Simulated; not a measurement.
Functionals compared on F on the 1x1 (0001) surface of W2C (cut with top plane 3 W), one in a 1x1 cell, started at the site 'hollow W-W-W over C at depth 3.5 Å', in the program (plane waves, PAW). The structure was relaxed with PBE; the other rows are single points on it, each with its references at the same level. Cutoff 420 eV.

Host crystal: W2C, a metal or without a clear band gap (PBE).

Model: 18-atom slab, 7.0 Å thick at the start under the adsorbate (thin: gaps and levels are the slab's own), 6x6x1 mesh, Fermi-Dirac 0.1 eV, dipole correction, 8 atoms held, the rest relaxed; symmetry of the start imposed; no spin, no spin-orbit, no U, no dispersion correction. At the end it is bonded to 3 W. In PBE this state lies 0.07 eV over the lowest of the starts that converged ('top W'). These notes are the PBE run's. Adsorption energies are against ½ F2(g). A negative adsorption energy means that the adsorbate is more stable on the surface than in its reference.

| functional | adsorption energy (eV) | work function of the top face (eV) | change of the work function (eV) | rough cost of the single point |
|---|---|---|---|---|
| PBE | -3.71 | 4.77 | -0.19 | – |
| RPBE | ___ | ___ | ___ | very roughly 24 core-seconds |

Question: Fill in the missing entries.

Answer: 
- RPBE, adsorption energy (eV): -3.48
- RPBE, work function of the top face (eV): 4.63
- RPBE, change of the work function (eV): -0.18

The program is a quantum-chemistry and plane-wave code.
